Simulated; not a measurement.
## PBE against r2SCAN: BaHCl

Start from BaHCl (space group P4/nmm, No. 129; a = 4.418 Å, c = 7.267 Å).

(Cell as relaxed with PBE.)

Levels (PAW): PBE (420 eV, scalar-relativistic without spin-orbit coupling); r2SCAN (500 eV, no spin-orbit coupling).

Each level relaxes its own structure.

| quantity | PBE | r2SCAN |
|---|---|---|
| volume per atom | 23.64 Å³ | ? |
| lattice parameter a | 4.418 Å | ? |
| lattice parameter c | 7.267 Å | ? |
| band gap | 3.46 eV | ? |
| gap character | direct at Z | ? |
| electron mass | 0.84 mₑ along k, 0.50 mₑ across | ? |

**Question.** What does r2SCAN give?

**Answer.** 
- volume per atom, r2SCAN: 23.35 Å³
- lattice parameter a, r2SCAN: 4.400 Å
- lattice parameter c, r2SCAN: 7.237 Å
- band gap, r2SCAN: 3.79 eV
- gap character, r2SCAN: direct at Z
- electron mass, r2SCAN: 0.78 mₑ along k, 0.47 mₑ across

PBE's volume per atom lies 0.29 Å³ above r2SCAN's (1.2 %); PBE's lattice parameter a lies 0.018 Å above r2SCAN's (0.4 %); PBE's lattice parameter c lies 0.030 Å above r2SCAN's (0.4 %); PBE's band gap lies 0.33 eV below r2SCAN's; the two agree on the gap character. Neither level is exact; r2SCAN is the comparison here, not a measurement.

Masses are band curvatures over ±0.01 Å⁻¹ around the edge. Along k means along the line from Γ to the band edge. Stability against distortions was not tested.
